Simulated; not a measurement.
**Input and output of a self-consistent single point for the (101) slab of RbCl (cut from a parent of space group no. 225; 16 atoms in the cell)**

Method of the run: PBE, PAW files (plane waves).

The input file:

Input:
```yaml
crystal:
  lattice:
    - [6.594911, 0.000000, 0.000000]
    - [0.000000, 9.326612, 0.000000]
    - [0.000000, 0.000000, 19.018900]
  atoms:
    - { symbol: Rb, position_ang: [0.000000, 5.829133, 8.339597] }
    - { symbol: Rb, position_ang: [3.297455, 3.497480, 6.000006] }
    - { symbol: Rb, position_ang: [0.000000, 1.165827, 8.339597] }
    - { symbol: Rb, position_ang: [3.297455, 8.160786, 6.000006] }
    - { symbol: Rb, position_ang: [0.000000, 1.165827, 13.018894] }
    - { symbol: Rb, position_ang: [3.297455, 8.160786, 10.679303] }
    - { symbol: Rb, position_ang: [0.000000, 5.829133, 13.018894] }
    - { symbol: Rb, position_ang: [3.297455, 3.497480, 10.679303] }
    - { symbol: Cl, position_ang: [0.000000, 8.160786, 6.000006] }
    - { symbol: Cl, position_ang: [3.297455, 1.165827, 8.339597] }
    - { symbol: Cl, position_ang: [0.000000, 3.497480, 6.000006] }
    - { symbol: Cl, position_ang: [3.297455, 5.829133, 8.339597] }
    - { symbol: Cl, position_ang: [0.000000, 3.497480, 10.679303] }
    - { symbol: Cl, position_ang: [3.297455, 5.829133, 13.018894] }
    - { symbol: Cl, position_ang: [0.000000, 8.160786, 10.679303] }
    - { symbol: Cl, position_ang: [3.297455, 1.165827, 13.018894] }
basis:
  ecutwfc: 420.0
kpoints:
  mp_grid:
    grid: [4, 3, 1]
hamiltonian:
  xc: pbe
  pseudopotentials:
    paw: { folder: ./paw }
    kind: paw
efield:
  axis: 3
  dipole_correction: true
scf:
  occupations:
    method: methfessel_paxton
    width: 0.05
output:
  forces: true
  eigenvalues: true
```

Output (repeated stretches shortened):

```
WARN dft: RAYON_NUM_THREADS=1 ignored (pool sized by the plan → 1); use --threads N
Pseudopotentials: kind: paw
Pseudopotential: Rb, paw, valence charge 9
Pseudopotential: Cl, paw, valence charge 7
Crystal: 16 atoms, lattice volume = 1169.818 Å³
Basis set: ecut = 420 eV, 22779 PW (Γ), exchange–correlation on 90×128×256 points (8 copies of the dense FFT grid, shifted against one another)
Bands: 80, of which v1, the nominal top of the filled ones, is band 64 counted from 1 (63 counted from 0)
Symmetry: 8 space group operations
k-points: 6 of 12
Initial density: superposition of atomic densities (neutral atoms: chi_scale 0, normalization atom)
Initial wavefunctions: pseudopotential atomic-orbital guess
Eigensolver: davidson
Functional: x = pbe(κ = 0.804, μ = 0.2195149727645171), c = pbe(β = 0.06672455060314922)
SCF iter   1: F=—  HF=-34809.479119 eV  |F-HF|=—  |Δ(HF+E_count)|=         —  Δρ=1.96e-2  dr2=1.36e1  ethr=3.10e-3  p=0.000 e·Å  D=3.74e-15 V/Å  ΔV_dip=-0.00 eV  dr2_dipole=6.67e-12  V_vac-E_F(+/−)=6.54/6.54 eV  ⟨swp⟩=13.8  Hψ=2559  notcnv=0  defer=3
all-band conjugate gradients solve this SCF's bands
efield: sawtooth ramp at fractional position 0.9500 (placed from the atoms, in the widest stretch of the axis that holds none …
preconditioner: auto → Resta (q_TF=auto, 1.887 Å⁻¹)
SCF iter   2: F=—  HF=-34804.674203 eV  |F-HF|=—  |Δ(HF+E_count)|=    4.80e0  S|Δr|=    0.00e0  Δρ=7.26e-3  dr2=1.21e0  ethr=3.10e-3  p=-0.000 e·Å  D=-6.74e-6 V/Å  ΔV_dip=0.00 eV  dr2_dipole=4.07e-10  V_vac-E_F(+/−)=4.59/4.59 eV  ⟨swp⟩=4.2  Hψ=980  [...]
SCF iter   3: F=—  HF=-34804.472578 eV  |F-HF|=—  |Δ(HF+E_count)|=   2.02e-1  S|Δr|=    0.00e0  Δρ=3.50e-3  dr2=1.97e-1  ethr=9.49e-4  p=-0.000 e·Å  D=-1.18e-5 V/Å  ΔV_dip=0.00 eV  dr2_dipole=2.70e-9  V_vac-E_F(+/−)=3.85/3.85 eV  ⟨swp⟩=3.8  Hψ=687  [...]
SCF iter   4: F=—  HF=-34804.484980 eV  |F-HF|=—  |Δ(HF+E_count)|=   1.24e-2  S|Δr|=    0.00e0  Δρ=3.93e-4  dr2=1.33e-3  ethr=1.54e-4  p=0.000 e·Å  D=5.43e-6 V/Å  ΔV_dip=-0.00 eV  dr2_dipole=8.91e-10  V_vac-E_F(+/−)=3.47/3.47 eV  ⟨swp⟩=4.7  Hψ=642  [...]
SCF iter   5: F=—  HF=-34804.486455 eV  |F-HF|=—  |Δ(HF+E_count)|=   1.48e-3  S|Δr|=    0.00e0  Δρ=1.25e-4  dr2=2.38e-4  ethr=1.04e-6  p=-0.000 e·Å  D=-3.44e-6 V/Å  ΔV_dip=0.00 eV  dr2_dipole=4.11e-10  V_vac-E_F(+/−)=3.47/3.47 eV  ⟨swp⟩=3.2  Hψ=906  [...]
SCF iter   6: F=—  HF=-34804.486532 eV  |F-HF|=—  |Δ(HF+E_count)|=   7.68e-5  S|Δr|=    0.00e0  Δρ=2.75e-5  dr2=1.15e-5  ethr=1.86e-7  p=0.000 e·Å  D=1.37e-6 V/Å  ΔV_dip=-0.00 eV  dr2_dipole=5.21e-11  V_vac-E_F(+/−)=3.48/3.48 eV  ⟨swp⟩=2.0  Hψ=771  [...]
SCF iter   7: F=—  HF=-34804.486445 eV  |F-HF|=—  |Δ(HF+E_count)|=   8.63e-5  S|Δr|=    0.00e0  Δρ=7.01e-6  dr2=7.36e-7  ethr=8.99e-9  p=-0.000 e·Å  D=-3.48e-7 V/Å  ΔV_dip=0.00 eV  dr2_dipole=3.52e-13  V_vac-E_F(+/−)=3.48/3.48 eV  ⟨swp⟩=2.0  Hψ=833  [...]
SCF iter   8: F=-34804.486446 eV  HF=-34804.486446 eV  |F-HF|=3.09e-8  |Δ(HF+E_count)|=   1.39e-7  S|Δr|=    0.00e0  Δρ=2.13e-6  dr2=5.21e-8  ethr=7.81e-11  p=-0.000 e·Å  D=-5.24e-8 V/Å  ΔV_dip=0.00 eV  dr2_dipole=6.63e-12  V_vac-E_F(+/−)=3.48/3.48 [...]
SCF 1 converged in 8 iterations: F = -34804.486446 eV  dr2 = 5.21e-8
SCF converged after 8 iterations
Stability not checked (fill_not_monotonic)
Free energy (F): -34804.486446 eV
Harris-Foulkes:  -34804.486446 eV  (|F-HF|=3.09e-8)
Internal energy: -34804.486446 eV  (E = F + TS)
E sigma→0 (E₀):  -34804.486446 eV
Fermi energy:    -0.027872 eV
Step filling:    the computed levels leave a gap of 4.0607 eV = 81.2 smearing widths
Dipole field:    D = -0.000001 V/Å  (p = -0.000010 e·Å, saw-weighted, corrected)
Work function:   Φ+ = 3.4774 eV   Φ− = 3.4774 eV
Levels:          The Fermi level and band energies are counted from a zero that moves with the ramp; work functions are not
--- Per-component energies (eV) ---
  E_band       = -1313.459216
  E_kinetic    = 2673.812991
  E_local      = -27083.253139  (includes V_loc(G=0)·N_el)
  E_nonlocal   = 1749.030058
  E_hartree    = 11834.053664
  E_xc         = -1860.115635
  E_vxc        = -1975.437308  (∫ρ·V_xc dr)
  E_paw        = -26252.126447  (= ΣΔE_a)
  E_vpaw       = -345.722350  (= ΣTr[D̂ρ^β])
  E_aug_tail   = 0.000731  (compensation charges beyond the density's cutoff)
  E_efield     = 0.000000  (sawtooth field / dipole correction)
  E_vefield    = 0.000000  (∫n·V_field dr)
  E_ewald      = 4134.111331
  E_smearing   = -0.000000  (= −TS)
  E_closure    = 0.000000  (closes the sum)
  Σ components = -34804.486446   (vs F -34804.486446, Δ=0.00e0)
--- Forces (eV/Å), atoms counted from 1 ---
  atom   1  Rb     0.00000000    -0.00000000    -0.16582509
  atom   2  Rb     0.00000000     0.00000000     0.11067025
  atom   3  Rb     0.00000000    -0.00000000    -0.16582509
  atom   4  Rb    -0.00000000     0.00000000     0.11067025
  atom   5  Rb     0.00000000     0.00000000    -0.11067509
  atom   6  Rb     0.00000000     0.00000000     0.16581993
  atom   7  Rb     0.00000000     0.00000000    -0.11067509
  atom   8  Rb     0.00000000     0.00000000     0.16581993
  atom   9  Cl     0.00000000     0.00000000     0.03351980
  atom  10  Cl    -0.00000000    -0.00000000    -0.19106688
  atom  11  Cl     0.00000000     0.00000000     0.03351980
  atom  12  Cl     0.00000000    -0.00000000    -0.19106688
  atom  13  Cl     0.00000000     0.00000000     0.19106739
  atom  14  Cl     0.00000000    -0.00000000    -0.03350543
  atom  15  Cl    -0.00000000     0.00000000     0.19106739
  atom  16  Cl     0.00000000    -0.00000000    -0.03350543
  max |Σ_I F_I| component: 9.78e-6 eV/Å
--- Band table (eV; the first three rows and the last of 6) ---
  k-point 0: bands = ["-27.2859", "-27.2858", "-27.2816", "-27.2815", "-26.4102", "-26.4004", "-26.4003", "-26.4002", "-14.7273", "-14.7059", "-14.7050", "-14.7050", "-13.9687", "-13.9676", "-13.9532", "-13.9532", "-11.4683", "-11.4682", "-11.4300", [...]
  k-point 1: bands = ["-27.2848", "-27.2847", "-27.2827", "-27.2826", "-26.4083", "-26.4040", "-26.3997", "-26.3991", "-14.7230", "-14.7135", "-14.7038", "-14.7016", "-13.9647", "-13.9647", "-13.9578", "-13.9567", "-11.4600", "-11.4547", "-11.4256", [...]
  k-point 2: bands = ["-27.2858", "-27.2857", "-27.2815", "-27.2814", "-26.4086", "-26.4016", "-26.4003", "-26.4002", "-14.7391", "-14.7243", "-14.7199", "-14.7199", "-13.9943", "-13.9936", "-13.9785", "-13.9785", "-11.4673", "-11.4673", "-11.4293", [...]
  k-point 5: bands = ["-27.2846", "-27.2845", "-27.2825", "-27.2824", "-26.4038", "-26.4037", "-26.4014", "-26.4013", "-14.7432", "-14.7432", "-14.7373", "-14.7372", "-14.0153", "-14.0153", "-14.0073", "-14.0073", "-11.4558", "-11.4557", "-11.4239", [...]
```

The run converged in 8 iterations.

The starting cell comes from a database of computed structures (which also holds hypothetical and non-ambient phases and stackings), without a prior relaxation at this level. The slab is cut from that crystal, and its faces are unrelaxed. Its lattice was rescaled in the plane by a random factor within 2.5 % of one. Spin polarisation is off, which suits this closed-shell ionic slab; a gap of a slab can lie between surface states. The Fermi level is set at the middle of the gap, so the printed work function is the distance from there to the vacuum level, not an ionisation energy.

Cost on one core of a shared machine: roughly 30 s.
